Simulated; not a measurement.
## Band gap of SrO2 (I4/mmm, No. 139; structure not from a measured cell) at several levels of theory

No measured value is used here.

| level (code) | value (eV) | cell (Å³/atom) |
|---|---|---|
| LDA | 2.53 | 13.01 |
| PBE | 2.99 | 14.42 |
| PBE-D3(BJ) | 3.03 | 14.01 |
| PBE-D4 | 3.03 | 14.08 |
| r²SCAN | 3.48 | 13.92 |
| r²SCAN+rVV10 | ___ | 13.71 |
| PBE0 | ___ | 13.92 |

Q: Fill in the missing entries.

A: 
- r²SCAN+rVV10, value (eV): 3.41
- PBE0, value (eV): 5.44

Computed values are for a static lattice. Levels without +SOC have no spin–orbit coupling; where heavier elements are present it shifts gaps, mostly down, and can invert bands.  LDA, PBE, PBE-D3(BJ), PBE-D4, r²SCAN, r²SCAN+rVV10, PBE0: the gap is read on the k mesh or supercell of the run alone and can be too large. LDA, PBE, PBE-D3(BJ), PBE-D4, r²SCAN, r²SCAN+rVV10: the relaxation could not lower the start's symmetry, so the cell can be a saddle point above a distorted one. Values are at the level's own equilibrium cell; PBE0 at the r²SCAN cell. K meshes differ between the levels. The program's density-functional and Hartree–Fock values are scalar-relativistic unless marked +SOC, with PAW data made under PBE.
